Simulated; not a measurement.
Band offset of InP/CdSe (110) on InP by the potential line-up, from a (110) superlattice of 7 layers of InP and 7 of CdSe (both in the zinc blende type), in-plane lattice that of InP; the cell holds In7P7Cd7Se7 (CdSe held in this type, which need not be the stable form). Offsets are the edge of CdSe less that of InP.

Levels used, each named beside its values: PBE (plane waves to 420 eV, PAW); HSE06 (plane waves to 420 eV, PAW); HSE06 with spin-orbit coupling (plane waves to 420 eV, PAW). Geometries and values that name no level are of the first. Values not marked SOC have no spin–orbit coupling; PBE gaps are too small against experiment. Its k-point mesh 6×4×1, Fermi–Dirac width 0.01 eV. HSE06 ran on meshes of its own (5×4×5, 4×3×4, 4×3×1); its edges and gaps are taken over the mesh and over extra points off it, mostly where PBE has its edges.

| quantity (eV) | InP | CdSe |
|---|---|---|
| valence edge over the bulk's mean potential (HSE06) | 2.807 | 0.191 |
| conduction edge over the same (HSE06) | 3.991 | 1.516 |

In the superlattice the mean electrostatic potential energy in CdSe lies +2.270 eV against that in InP (PBE).

Problem. Work out the offsets and the type of alignment.

Solution. Valence: 0.191 − (2.807) + (+2.270) = -0.35 eV. Conduction: 1.516 − (3.991) + (+2.270) = -0.20 eV. The junction is type II (staggered).
